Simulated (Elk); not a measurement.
## Elk run on MnFeSi4 (P4/mmm, 6 atoms in the cell): self-consistent single point

Method: Elk 10.2.4 with PBEsol, all-electron FP-LAPW, Elk's shipped species files, LAPW+lo basis.

This input was run:

```
tasks
  0

xctype
  22

spinpol
  .true.

reducebf
  0.5

rgkmax
  7.5

gmaxvr
  16.0

nxoapwlo
  1

rmtscf
  0.92

swidth
  0.00367493

maxscl
  100

scale
  5.157950765

avec
    1.0000000000    0.0000000000    0.0000000000
    0.0000000000    1.0000000000    0.0000000000
    0.0000000000    0.0000000000    3.7683103313

atoms
  3
  'Mn.in'
  1
  0.0000000000  0.0000000000  0.5000000000    0.0 0.0 -1.0
  'Fe.in'
  1
  0.0000000000  0.0000000000  0.0000000000    0.0 0.0 0.0
  'Si.in'
  4
  0.5000000000  0.5000000000  0.3645300000    0.0 0.0 0.0
  0.5000000000  0.5000000000  0.6354700000    0.0 0.0 0.0
  0.5000000000  0.5000000000  0.8643400000    0.0 0.0 0.0
  0.5000000000  0.5000000000  0.1356600000    0.0 0.0 0.0

ngridk
  7 7 2
```

Output (repeated stretches shortened):

```
│ Elk code version 10.2.4 │

All units are atomic (Hartree, Bohr, etc.)

│ Ground-state run starting from atomic densities │

Lattice vectors :
   5.157950765       0.000000000       0.000000000
   0.000000000       5.157950765       0.000000000
   0.000000000       0.000000000       19.43675916

Unit cell volume      :    517.1044056
Brillouin zone volume :   0.4796907757

Muffin-tin inner radius fraction :   0.1000000000E-01

Nuclei treated as point charges

Species :    1 (Mn)
 parameters loaded from : Mn.in
 name : manganese
 nuclear charge    :   -25.00000000
 electronic charge :    25.00000000
 atomic mass :    100145.9369
 muffin-tin radius :    2.208000000
 number of radial points in muffin-tin :    497
 atomic positions (lattice), magnetic fields (Cartesian) :
   1 :   0.00000000  0.00000000  0.00000000    0.00000000  0.00000000 -1.00000000

Species :    2 (Fe)
 parameters loaded from : Fe.in
 name : iron
 nuclear charge    :   -26.00000000
 electronic charge :    26.00000000
 atomic mass :    101799.2074
 muffin-tin radius :    2.208000000
 number of radial points in muffin-tin :    497
 atomic positions (lattice), magnetic fields (Cartesian) :
   1 :   0.00000000  0.00000000  0.50000000    0.00000000  0.00000000  0.00000000

Species :    3 (Si)
 parameters loaded from : Si.in
 name : silicon
 nuclear charge    :   -14.00000000
 electronic charge :    14.00000000
 atomic mass :    51196.73454
 muffin-tin radius :    2.024000000
 number of radial points in muffin-tin :    397
 atomic positions (lattice), magnetic fields (Cartesian) :
   1 :   0.50000000  0.50000000 -0.13547000    0.00000000  0.00000000  0.00000000
   2 :   0.50000000  0.50000000  0.13547000    0.00000000  0.00000000  0.00000000
   3 :   0.50000000  0.50000000  0.36434000    0.00000000  0.00000000  0.00000000
   4 :   0.50000000  0.50000000 -0.36434000    0.00000000  0.00000000  0.00000000

Total number of atoms per unit cell :    6

   [... lines left out ...]
Maximum |G| for potential and density :    16.00000000
 potential will be trimmed for |G| > 2 gkmax
Constant for pseudocharge density :    9
Radial integration step length :    4

G-vector grid sizes :     27    27   100
Number of G-vectors :    35787

Maximum angular momentum used for
 APW functions                      :    8
 outer part of muffin-tin           :    6
 inner part of muffin-tin           :    1

Total nuclear charge    :   -107.0000000
Total core charge       :    60.00000000
Total valence charge    :    47.00000000
Total excess charge     :    0.000000000
Total electronic charge :    107.0000000

Effective Wigner radius, rₛ :    1.048822391

Number of empty states         :   24
Total number of valence states :   96
Total number of core states    :   60

Total number of local-orbitals :   52

Exchange-correlation functional :     22     0     0
 PBEsol, Phys. Rev. Lett. 100, 136406 (2008)
 gradient requirement :    1
 generalised gradient approximation (GGA)

Smearing type :    3
 Fermi-Dirac
Smearing width :   0.3674930000E-02
Effective electronic temperature (K) :    1160.451112

Mixing type :    3
 Broyden mixing, J. Phys. A: Math. Gen. 17, L317 (1984)

Kohn-Sham potential initialised from atomic data
│ Self-consistent loop started │
│ Loop number : 1 │
 total energy                :     -3617.81041206
 total moment                :    1.227432317
│ Loop number : 2 │
 total energy                :     -3615.57943654
 total moment                :    1.244762794
RMS change in Kohn-Sham potential (target) :    1.181934055     (  0.1000000000E-05)
Absolute change in total energy (target)   :    2.230975525     (  0.1000000000E-03)
│ Loop number : 3 │
 total energy                :     -3616.67077283
 total moment                :    1.195199323
RMS change in Kohn-Sham potential (target) :    1.191402622     (  0.1000000000E-05)
Absolute change in total energy (target)   :   0.5335924104     (  0.1000000000E-03)
│ Loop number : 4 │
 total energy                :     -3621.57317668
 total moment                :    1.178251736
RMS change in Kohn-Sham potential (target) :    1.189166975     (  0.1000000000E-05)
Absolute change in total energy (target)   :    5.035801949     (  0.1000000000E-03)
│ Loop number : 5 │
 total energy                :     -3616.82911587
   [... lines left out ...]
 total moment                :  -0.2043719634
RMS change in Kohn-Sham potential (target) :   0.4581497725E-05 (  0.1000000000E-05)
Absolute change in total energy (target)   :   0.2108958779E-04 (  0.1000000000E-03)
│ Loop number : 46 │
 total energy                :     -3587.47814137
 total moment                :  -0.2032912757
RMS change in Kohn-Sham potential (target) :   0.5393002245E-05 (  0.1000000000E-05)
Absolute change in total energy (target)   :   0.1043858265E-04 (  0.1000000000E-03)
│ Loop number : 47 │
 total energy                :     -3587.47814334
 total moment                :  -0.2009381395
RMS change in Kohn-Sham potential (target) :   0.1900860082E-05 (  0.1000000000E-05)
Absolute change in total energy (target)   :   0.6434279385E-06 (  0.1000000000E-03)
│ Loop number : 48 │
 total energy                :     -3587.47813429
 total moment                :  -0.1985630656
RMS change in Kohn-Sham potential (target) :   0.7971735232E-06 (  0.1000000000E-05)
Absolute change in total energy (target)   :   0.9211859833E-05 (  0.1000000000E-03)
Convergence targets achieved

│ Loop number : 49 │

Energies :
 Fermi                       :     0.381782287983
 sum of eigenvalues          :     -2028.08368285
 electron kinetic            :      3621.05618163
 core electron kinetic       :      3340.09404543
 Coulomb                     :     -7020.84564104
 Coulomb potential           :     -5403.92341913
 nuclear-nuclear             :     -486.041341363
 electron-nuclear            :     -7665.68518022
 Hartree                     :      1130.88088054
 Madelung                    :     -4318.88393147
 xc potential                :     -245.215708066
 xc effective B-field        :    -0.740209890461E-03
 external B-field            :      0.00000000000
 exchange                    :     -182.436989246
 correlation                 :     -5.24748535673
 electron entropic           :    -0.420968169085E-02
 total energy                :     -3587.47814369
 (external B-field energy excluded from total)

Density of states at Fermi energy :    96.00745958
 (states/Hartree/unit cell)

Estimated indirect band gap :   0.2759845969E-03
 from k-point     12 to k-point     14
Estimated direct band gap   :   0.3736927952E-02
 at k-point      5

Charges :
 core                        :    60.00000000
 valence                     :    47.00000000
 interstitial                :    10.77392627
 muffin-tins (core leakage)
  species :    1 (Mn)
   atom    1                 :    23.88552394     (  0.5228528721E-10)
  species :    2 (Fe)
   atom    1                 :    25.00316785     (  0.1245226144E-11)
  species :    3 (Si)
   atom    1                 :    11.84592048     (  0.3312672659E-02)
   atom    2                 :    11.84592048     (  0.3312672659E-02)
   atom    3                 :    11.82277048     (  0.3296642588E-02)
   atom    4                 :    11.82277048     (  0.3296642588E-02)
 total in muffin-tins        :    96.22607373
 total calculated charge     :    106.9824173
 total charge                :    107.0000000
 error                       :   0.1758272062E-01

Moments :
 interstitial                :  -0.1275891445E-01
 muffin-tins
  species :    1 (Mn)
   atom    1                 :  -0.1823638309
  species :    2 (Fe)
   atom    1                 :  -0.4592792426E-02
  species :    3 (Si)
   atom    1                 :   0.1224249040E-02
   atom    2                 :   0.1224249040E-02
   atom    3                 :   0.2065539179E-03
   atom    4                 :   0.2065539179E-03
 total in muffin-tins        :  -0.1840950174
 total moment                :  -0.1968539318

│ Self-consistent loop stopped │
```

The run converged in 49 iterations. The count includes the last loop, which Elk runs after its targets are met.

The starting cell comes from a database of computed structures (which also holds hypothetical and non-ambient phases and stackings), without a prior relaxation at this level. The total moment changed sign and shrank from about 1.2 to 0.2 μB in size. It was still drifting towards zero when the loop stopped, so its last value isn't settled, and this weakly magnetic state need not be the lowest. Values depend on the basis (sphere radii, cutoffs, local orbitals), which need not be converged. The log's line on a gap gives a spacing of levels on this mesh, which the program prints for metals too.

Cost on one core of a shared machine: roughly 5 min.
